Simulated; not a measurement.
Phonon-limited electron mobility of C (Fd-3m) in cm²/(V·s), PBEsol, finite-displacement electron-phonon coupling, linearised Boltzmann equation run with an electronic-structure code. Condition of this run: hydrostatic pressure 25 GPa (the target of the relaxation). Geometry: relaxed with this functional, without spin-orbit coupling.

```tsv
Condition	μ
200 K	3400
250 K	2400
300 K	1690
350 K	1240
400 K	(withheld)
500 K	550
600 K	(withheld)
```

Fill in the missing entries.


- 400 K, μ: 930
- 600 K, μ: 350

What exponent p of μ ∝ T^−p fits 200 to 400 K (along x)?

p ≈ 1.9; acoustic deformation-potential scattering alone gives 1.5.

Scattering by harmonic phonons alone: no impurities, screening or carrier-carrier scattering, bands fixed at 0 K. From a coarser fine mesh the values given move by up to 6 %. The mesh was bound by memory.
